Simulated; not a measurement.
**Effective masses and thermopower of AlP (R3m)**

Consider the following.

```
CELL_PARAMETERS angstrom
     -0.04436     2.73376     2.73376
      2.73376    -0.04436     2.73376
      2.73376     2.73376    -0.04436
ATOMIC_POSITIONS crystal
  Al 0.99879 0.99879 0.99879
  P  0.25121 0.25121 0.25121
```

These are PBE with spin-orbit coupling, rigid bands (plane waves, PAW) values and carry that method's errors. Condition of this run: biaxial stress in (111) of -2.8 GPa (compression positive) (the target of the relaxation). Geometry: cell and atoms relaxed with PBEsol, then loaded as said.

* **band gap**: 1.49 eV
* **electron conductivity mass (300 K, dilute)**: 0.35 mₑ
* **hole conductivity mass (300 K, dilute)**: 0.50 mₑ
* **effective density of states N_c (300 K)**: 1.8e19 cm⁻³
* **effective density of states N_v (300 K)**: 1.7e19 cm⁻³
* **density-of-states mass, electrons**: 0.81 mₑ
* **density-of-states mass, holes**: 0.78 mₑ
* **Seebeck coefficient, n-type 1e19 cm⁻³, 300 K**: -270 μV/K
* **best n-type power factor at 300 K for τ = 10 fs (best axis; densities from 1e16 to 1e21 cm⁻³ tried, whether or not they can be reached)**: 8.4 μW/(cm·K²) at 1e20 cm⁻³
* **Seebeck coefficient, p-type 1e19 cm⁻³, 300 K**: 291 μV/K

Rigid bands; masses and Seebeck coefficients take one relaxation time τ for all states and one kind of carrier; polarons and phonon drag are left out. Geometry: cell and atoms relaxed with PBEsol.
